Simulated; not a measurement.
# 3C silicon carbide: the defect V_C

These are PBE, PAW (plane waves to 420 eV) values and carry that method's errors. Cell: 64 sites, 2×2×2; final energies on a 2×2×2 shifted mesh. Site at the start: the C site. Finite-size correction: monopole term and site-potential alignment. Dielectric constants: PBE linear response of the host. Host gap at this level: 1.37 eV. A cell of this size leaves errors of a few tenths of an eV. The semilocal functional narrows the gap, so deep levels can fall outside it. Spin–orbit coupling is left out. Each state is the lowest found from its start.

Formation energies E_f are given with the Fermi level at the valence-band maximum. Chemical conditions: C-rich (Δμ(C) = 0.00 eV; only phases computed here count, gases as isolated molecules at 0 K); Si-rich (Δμ(C) = -0.41 eV; only phases computed here count, gases as isolated molecules at 0 K). Reference phases: C: graphite.

| charge | moment (μB) | largest move off a lattice site (Å) | image correction with alignment (eV) | E_f, C-rich (eV) | E_f, Si-rich (eV) |
|---|---|---|---|---|---|
| +2 | not spin-polarised | 0.12 | 0.41 | 1.83 | 1.43 |
| +1* | 1.0 | 0.07 | – | – | – |
| 0* | not spin-polarised | 0.19 | – | – | – |
| −1* | 1.0 | 0.18 | – | – | – |
| −2* | not spin-polarised | 0.59 | – | – | – |

* At charges 0, −1 and −2 filled levels overlap the host's conduction band at this level of theory and cell size, and at +1 a level is filled only in part, so no formation energy is given. This doesn't make the defect shallow: the carbon vacancy in SiC is a deep defect, and placing its levels takes a method with a wider gap and a larger cell.

All states together cost about 40 core-minutes (a rough figure).
